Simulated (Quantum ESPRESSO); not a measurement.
Input and output of a relaxation of the atoms for SrSi (P1, 2 atoms in the cell) (Quantum ESPRESSO).

Computed with LDA (PZ), PSlibrary PAW (LDA) pseudopotentials (plane waves; Quantum ESPRESSO).

This input was run:

```fortran
&CONTROL
 calculation = 'relax'
 prefix = 'srsi'
 outdir = './tmp'
 pseudo_dir = './'
 forc_conv_thr = 3.9e-03
/
&SYSTEM
 ibrav = 0
 nat = 2
 ntyp = 2
 ecutwfc = 50
 ecutrho = 350
 occupations = 'smearing'
 smearing = 'marzari-vanderbilt'
 degauss = 0.0099958
/
&ELECTRONS
 conv_thr = 1.0d-9
 mixing_beta = 0.3
/
&IONS
/
ATOMIC_SPECIES
Sr    87.6200  Sr.pz-spn-kjpaw_psl.1.0.0.UPF
Si    28.0850  Si.pz-n-kjpaw_psl.1.0.0.UPF
CELL_PARAMETERS {angstrom}
   3.8033900000     0.0000000000     0.0000000000
   0.0000000000     3.8033900000     0.0000000000
   0.0000000000     0.0000000000     3.8033900000
ATOMIC_POSITIONS {angstrom}
Sr   -0.0071960139   -0.0166436346   -0.0062908071
Si    1.9088910139    1.9183386346    1.9079858071
K_POINTS {automatic}
6 6 6  1 1 1
```

Output (repeated stretches shortened):

```
     Self-consistent Calculation

     iteration #  1     ecut=    50.00 Ry     beta= 0.30

     negative rho (up, down):  1.292E+03 0.000E+00

     total energy              =   -3067.56226563 Ry
     estimated scf accuracy    <15867108.16517408 Ry

     iteration #  2     ecut=    50.00 Ry     beta= 0.30
     c_bands:  1 eigenvalues not converged
     c_bands:  1 eigenvalues not converged
     c_bands:  1 eigenvalues not converged
     c_bands:  2 eigenvalues not converged
     c_bands:  1 eigenvalues not converged
   [... 84 lines left out ...]
     c_bands:  2 eigenvalues not converged
     c_bands:  2 eigenvalues not converged
   [... lines left out ...]
     estimated scf accuracy    <  964399.96187965 Ry

     iteration #  3     ecut=    50.00 Ry     beta= 0.30

     negative rho (up, down):  2.479E+03 0.000E+00

     total energy              =  -24188.37826550 Ry
     estimated scf accuracy    < 5412374.52597975 Ry

   [... 57 blocks of this kind left out ...]

     iteration # 61     ecut=    50.00 Ry     beta= 0.30

     negative rho (up, down):  4.041E+03 0.000E+00

     total energy              =  -25691.58063688 Ry
     estimated scf accuracy    <          2.0E-09 Ry

     iteration # 62     ecut=    50.00 Ry     beta= 0.30

     negative rho (up, down):  4.041E+03 0.000E+00
     End of self-consistent calculation

     Number of k-points >= 100: set verbosity='high' to print the bands.

     the Fermi energy is ********** ev

!    total energy              =  -25691.58063676 Ry
     estimated scf accuracy    <          1.2E-11 Ry
     smearing contrib. (-TS)   =      -0.00002578 Ry
     internal energy E=F+TS    =  -25691.58061098 Ry

   [... lines left out ...]
     Total force =  1687.069627     Total SCF correction =     0.000001
   [... lines left out ...]

     energy             new  =  -25691.5806367621 Ry

     new trust radius        =       0.5000000000 bohr
     new conv_thr            =       0.0000000010 Ry

ATOMIC_POSITIONS (angstrom)
Sr               0.0654182405        0.2368180862       -0.0284596205
Si               1.8362767595        1.6648769138        1.9301546205

     NEW-OLD atomic charge density approx. for the potential

     negative rho (up, down):  4.042E+03 0.000E+00

     Self-consistent Calculation

     iteration #  1     ecut=    50.00 Ry     beta= 0.30
     c_bands:  3 eigenvalues not converged
     c_bands:  1 eigenvalues not converged

 %%%%%%%%%%%%%%%%%%%%%%%%%%%%%%%%%%%%%%%%%%%%%%%%%%%%%%%%%%%%%%%%%%%%%%%%%%%%%%
     Error in routine cdiaghg (34):
     S matrix not positive definite
 %%%%%%%%%%%%%%%%%%%%%%%%%%%%%%%%%%%%%%%%%%%%%%%%%%%%%%%%%%%%%%%%%%%%%%%%%%%%%%

     stopping ...
```

The program stopped with an error. The first self-consistent cycle had already met its threshold on an unphysical state: its energy is -25691.58 Ry, against about -297.46 Ry for the same cell with the atoms undisplaced. The huge negative density and the overflowing Fermi energy show it too. The energy, forces and new positions printed here therefore mean nothing.  The full log also holds: “c_bands:  1 eigenvalues not converged”. The full log also holds: “c_bands:  2 eigenvalues not converged”.

The starting cell comes from a database of computed structures (which also holds hypothetical and non-ambient phases and stackings), without a prior relaxation at this level. For this run, on top of that: atoms moved at random.

Cost on one core of a shared machine: roughly 3 min.
